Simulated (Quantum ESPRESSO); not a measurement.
Input and output of a self-consistent single point for the (001) slab of NbC (cut from a parent of space group no. 225; 8 atoms in the cell) (Quantum ESPRESSO).

Method of the run: PBE, GBRV 1.5 ultrasoft (PBE) pseudopotentials (plane waves; Quantum ESPRESSO 7.5).

```
NbC
1.0
    3.23615     0.00000     0.00000
    0.00000     3.23615     0.00000
    0.00000     0.00000    18.76210
C Nb
4 4
Direct
  0.50000   0.50000   0.43993
  0.00000   0.00000   0.31979
  0.50000   0.50000   0.68021
  0.00000   0.00000   0.56007
  0.00000   0.00000   0.43993
  0.50000   0.50000   0.31979
  0.00000   0.00000   0.68021
  0.50000   0.50000   0.56007
```

Reference input (self-consistent single point, DFT, PBE, plane waves, GBRV 1.5 ultrasoft (PBE) pseudopotentials): ecutwfc = 40 Ry; ecutrho = 320 Ry; occupations = smearing; smearing = cold; degauss = 0.0036749 Ry; potentials = {C: c_pbe_v1.2.uspp.F.UPF, Nb: nb_pbe_v1.uspp.F.UPF}; K_POINTS = automatic 8 8 1 0 0 0; conv_thr = 1e-10 Ry; mixing_beta = 0.4. This run's input differs from it in these lines:

```diff
@@ -19,2 +19,3 @@
  degauss = 0.0036749
+ nbnd = 35
 /
```

The program printed (abridged):

```
     Self-consistent Calculation

     iteration #  1     ecut=    40.00 Ry     beta= 0.40

     negative rho (up, down):  8.213E-04 0.000E+00

     total energy              =    -515.96385973 Ry
     estimated scf accuracy    <       5.51670460 Ry

     iteration #  2     ecut=    40.00 Ry     beta= 0.40

     negative rho (up, down):  7.267E-04 0.000E+00

     total energy              =    -514.78569968 Ry
     estimated scf accuracy    <      20.45867500 Ry

     iteration #  3     ecut=    40.00 Ry     beta= 0.40

     negative rho (up, down):  6.885E-04 0.000E+00

     total energy              =    -516.62281762 Ry
     estimated scf accuracy    <      20.40799026 Ry

   [... 40 blocks of this kind left out ...]

     iteration # 44     ecut=    40.00 Ry     beta= 0.40
     c_bands:  1 eigenvalues not converged

     negative rho (up, down):  1.061E-03 0.000E+00

     total energy              =    -517.80139589 Ry
     estimated scf accuracy    <          1.0E-10 Ry

     iteration # 45     ecut=    40.00 Ry     beta= 0.40
     c_bands:  1 eigenvalues not converged

     negative rho (up, down):  1.061E-03 0.000E+00
     End of self-consistent calculation

     the Fermi energy is     6.9577 ev

!    total energy              =    -517.80139589 Ry
     estimated scf accuracy    <          5.3E-12 Ry
     smearing contrib. (-TS)   =      -0.00001316 Ry
     internal energy E=F+TS    =    -517.80138273 Ry

     convergence has been achieved in  45 iterations

     negative rho (up, down):  1.061E-03 0.000E+00

     Forces acting on atoms (cartesian axes, Ry/au):

     atom    1 type  1   force =     0.00000000    0.00000000   -0.04920468
     atom    2 type  1   force =     0.00000000    0.00000000   -0.03146712
     atom    3 type  1   force =     0.00000000    0.00000000    0.03146712
     atom    4 type  1   force =     0.00000000    0.00000000    0.04920468
     atom    5 type  2   force =     0.00000000    0.00000000   -0.00230507
   [... lines left out ...]
     Total force =     0.165406     Total SCF correction =     0.000002
   [... lines left out ...]

     negative rho (up, down):  1.061E-03 0.000E+00
          total   stress  (Ry/bohr**3)                   (kbar)     P=     -101.43
  -0.00077717   0.00000000   0.00000000         -114.33        0.00        0.00
   0.00000000  -0.00077717   0.00000000            0.00     -114.33        0.00
   0.00000000   0.00000000  -0.00051428            0.00        0.00      -75.65

   JOB DONE.
```

The run converged in 45 iterations. Against the reference run the free energy goes up by 17.1 meV/atom and the largest force goes from 2.680 to 2.605 eV/Å. These shifts are an artefact of too few bands: with 68 electrons, 35 bands leave out partly occupied states of this metal, while the reference run, with nbnd unset, has 41 bands. Convergence of the self-consistent cycle doesn't reveal this. The full log also holds: “c_bands:  2 eigenvalues not converged”.

The starting cell comes from a database of computed structures (which also holds hypothetical and non-ambient phases and stackings), without a prior relaxation at this level. The slab is cut from that crystal, and its faces are unrelaxed. Its lattice was rescaled in the plane by a random factor within 2.5 % of one. Spin polarisation is off. Forces in this geometry exceed 1 eV/Å.

Cost on one core of a shared machine: roughly 3 min.
